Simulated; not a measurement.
## PbS: response to strain

Take PbS (space group Cmcm, No. 63; a = 4.129 Å, b = 11.736 Å, c = 4.260 Å; a cell from a computed database, its experimental status unchecked) as the base. Axes: x, y, z lie along a, b, c of the conventional cell.

Strains are applied to the cell and any free atomic positions relax; under biaxial strain the out-of-plane vector relaxes too.

Method: r2SCAN+rVV10 (PAW; 500 eV plane waves; no spin-orbit coupling), earlier PAW set.

Notes on the quantities. pressure: mean of the normal stresses, compression positive. gap character: valence-band maximum → conduction-band minimum. The points (0.444, -0.444, 3/8) and, in the biaxial rows, (0, 0.444, 3/8) are equivalent, written for different choices of the primitive cell. They lie close to the line T–Y. "Y" as the conduction-band minimum means a point close to Y, on the line from Y to C₀. The point (0.444, 0.444, 0) in the uniaxial row is equivalent to one on that same line, somewhat further from Y.

```tsv
variant	gap character	pressure	width of the top valence band	volume per atom
base	indirect, k = (0.444, -0.444, 3/8) in the run's primitive reciprocal basis → Y	0.00 GPa	2.19 eV	25.81 Å³
biaxial strain −1.30 %, plane normal [001], relaxed out of plane	indirect, k = (0, 0.444, 3/8) in the run's primitive reciprocal basis → Σ₀–Γ (27 % along)	0.52 GPa	2.26 eV	25.40 Å³
biaxial strain −0.79 %, plane normal [001], relaxed out of plane	indirect, k = (0, 0.444, 3/8) in the run's primitive reciprocal basis → Y	0.31 GPa	2.23 eV	25.56 Å³
biaxial strain −0.77 %, plane normal [001], relaxed out of plane	indirect, k = (0, 0.444, 3/8) in the run's primitive reciprocal basis → Y	0.30 GPa	2.23 eV	25.56 Å³
isotropic strain −1.83 %	–	2.87 GPa	2.42 eV	24.42 Å³
isotropic strain +0.43 %	indirect, k = (0.444, -0.444, 3/8) in the run's primitive reciprocal basis → Y	-0.55 GPa	2.14 eV	26.14 Å³
isotropic strain +1.31 %	–	-1.54 GPa	2.03 eV	26.84 Å³
isotropic strain +3.71 %	indirect, T–Y (22 % along) → Σ₀–Γ (30 % along)	-3.52 GPa	1.75 eV	28.79 Å³
isotropic strain +5.40 %	indirect, T–Y (25 % along) → Σ₀–Γ (30 % along)	-4.40 GPa	1.58 eV	30.22 Å³
uniaxial strain ε_xx = −5.13 %	indirect, k = (0.444, -0.444, 3/8) in the run's primitive reciprocal basis → k = (0.444, 0.444, 0) in the run's primitive reciprocal basis	3.09 GPa	2.58 eV	24.48 Å³
```

With Pb present, leaving out spin-orbit coupling can change the band edges. Whether these cells are dynamically stable was not tested. This is not the structure that PbS has at room temperature and ambient pressure.
